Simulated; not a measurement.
# A computed series for MgSe: response to strain

Take MgSe in the rock salt structure (space group Fm-3m, No. 225; a = 5.4496 Å) as the base. Axes: x, y, z lie along the cube axes.

Strains are applied to the cell and any free atomic positions relax; under biaxial strain the out-of-plane vector relaxes too.

The values are results of PBEsol, PAW, 420 eV (scalar-relativistic without spin-orbit coupling), not measurements.

```tsv
biaxial strain, plane normal [111], relaxed out of plane (%)	out-of-plane strain (%)
0	0.00
0.42	-0.25
0.83	?
1.25	-0.74
1.67	-0.98
2.08	-1.22
2.5	-1.47
```

**Question.** Fit ε⊥ = −νε + γε² (strains in %) to the rows shown and predict the withheld row.

**Answer.** Least squares on the printed values gives ν = 0.59 (the biaxial Poisson response) and γ = 0.002 (largest residual 0.00 %); this predicts -0.49 %, and the run gives -0.49 %, in agreement.

No phonon test of stability was made.
